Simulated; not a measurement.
Starting structure for CO on the 1x1 (100) surface of monoclinic HfO2 (cut with top plane 2 O), one in a 1x1 cell, started at the site 'bridge O-O (span 5.2 Å)'.

Host crystal: monoclinic HfO2, with a band gap (PBE, scalar-relativistic without spin-orbit coupling).

```
CELL_PARAMETERS angstrom
      5.21201     0.00000     0.00000
      0.00000     5.35246     0.00000
      0.00000     0.00000    28.50000
ATOMIC_POSITIONS crystal
  O  0.18629 0.86339 0.33630
  O  0.31371 0.36339 0.33630
  Hf 0.07292 0.16028 0.37287
  Hf 0.42708 0.66028 0.37287
  O  0.73895 0.90072 0.39944
  O  0.76105 0.40072 0.39944
  O  0.24321 0.43921 0.42373
  O  0.25679 0.93921 0.42373
  Hf 0.55357 0.17504 0.45058
  Hf 0.94643 0.67504 0.45058
  O  0.66702 0.50181 0.48738
  O  0.83298 0.00181 0.48738
  O  0.16702 0.67450 0.51262
  O  0.33298 0.17450 0.51262
  Hf 0.05357 0.00128 0.54942
  Hf 0.44643 0.50128 0.54942
  O  0.74321 0.73711 0.57627
  O  0.75679 0.23711 0.57627
  O  0.23895 0.27559 0.60056
  O  0.26105 0.77559 0.60056
  Hf 0.57292 0.01603 0.62713
  Hf 0.92708 0.51603 0.62713
  O  0.68629 0.31293 0.66370
  O  0.81371 0.81293 0.66370
  C  0.18629 0.31293 0.71844
  O  0.18629 0.31293 0.75879
```

Calculation: PBE (plane waves to 420 eV, PAW).

Model: 26-atom slab, 9.3 Å thick at the start under the adsorbate (thin: gaps and levels are the slab's own), 4x4x1 mesh, Fermi-Dirac 0.01 eV, dipole correction, 12 atoms held, the rest relaxed; no symmetry held; no spin, no spin-orbit, no U, no dispersion correction. Held atoms (counted from 1): 1, 2, 3, 4, 5, 6, 7, 8, 9, 10, 11, 12.

### Question
Which atoms move most when this structure relaxes, how far, and what energy is gained?

### Answer
the energy falls by 0.34 eV. At the end it is bonded to Hf. In PBE it is, or lies within 0.03 eV of, the lowest of the starts that converged. Moves over a fifth of the largest (Å, atoms counted from 1):

```
atom     Δx    Δy     Δz
----  -----  ----  -----
O26    0.24  0.92  -0.46
C25   -0.09  0.92  -0.39
```

Path of the relaxation:

```
step  E − E_final (eV)  largest force component (eV/Å)
----  ----------------  ------------------------------
1                0.342                           1.838
3                0.232                           3.803
5                0.045                           0.623
8                0.017                           0.096
9                0.011                           0.384
12               0.003                           0.254
14               0.000                           0.151
16               0.000                           0.017
```
